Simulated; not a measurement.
**The (110) surface of diamond in its 1x1 cell, relaxed from an ideal cut (the real face may reconstruct), outermost plane spacing 1.26 Å in the ideal cut**

The numbers are results of PBE (plane waves to 420 eV, PAW), not measurements.

Slab: 28 atoms, 16.4 Å thick at the start; k 10x7x1, smearing 0.025 eV, dipole-corrected; all atoms relaxed; symmetry of the start imposed; no spin (no spin-polarised run to compare, though such a face may carry moments), no spin-orbit, no U. The slab shows no gap on its mesh.

The surface energy (mean of both faces) comes out as 322 meV/Å^2. The surface energy before relaxation is 6.77 J/m² and the work function of the top face comes out as 5.37 eV. The ionisation potential (bulk valence edge below the top vacuum level) comes out as 6.24 eV, the energy released by relaxation is 1.81 eV and the cost is roughly 2.5 core-minutes.
